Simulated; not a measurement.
A calculation on Cd2SnO4 (Pbam, No. 55, 14 atoms in the cell; start mp-5966) returned equilibrium volume per atom 13.21 Å³/atom, formation enthalpy -1.309 eV/atom.

Problem. Which level of theory produced these numbers?
(A) PBE-D4
(B) LDA
(C) PBEsol
(D) PBE

Solution. D, PBE

The others give: PBE-D4 12.89 Å³/atom, -1.416 eV/atom; LDA 12.23 Å³/atom, -1.597 eV/atom; PBEsol 12.64 Å³/atom, -1.387 eV/atom.

Unless a cell is named, each level is at its own relaxed cell (LDA 12.23, PBE 13.21, PBE-D4 12.89, PBEsol 12.64 Å³/atom).

Caveats: the relaxation could not lower the start's symmetry, so the cell can be a saddle point above a distorted one (PBE-D4, LDA, PBEsol, PBE). The program's density-functional and Hartree–Fock values are scalar-relativistic unless marked +SOC, with PAW data made under PBE.

A start named mp-… is a Materials Project structure, which need not be a measured phase.
